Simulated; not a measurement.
SiF4 (I-43m, No. 217, 5 atoms in the cell), treated with PBEsol (PAW).

Settings: plane-wave cutoff 520 eV, 10×10×10 k mesh, Fermi–Dirac smearing 0.01 eV, scalar-relativistic PAW data made under PBE.

Computed at the level's own relaxed cell.

```
CELL_PARAMETERS angstrom
     -2.83202     2.83202     2.83202
      2.83202    -2.83202     2.83202
      2.83202     2.83202    -2.83202
ATOMIC_POSITIONS crystal
  Si 0.00000 0.00000 0.00000
  F  0.68001 0.68001 0.68001
  F  0.00000 0.00000 0.31999
  F  0.00000 0.31999 0.00000
  F  0.31999 0.00000 0.00000
```

Q: List the 17 lowest band energies at Γ above −25 eV (eV, relative to the valence band maximum), grouping those that round alike.

A: At Γ: -21.20, -20.16 (×3), -4.65, -3.11 (×3), -1.12 (×2), -0.88 (×3), -0.39 (×3), 7.91.

The program is a code for electronic structure.
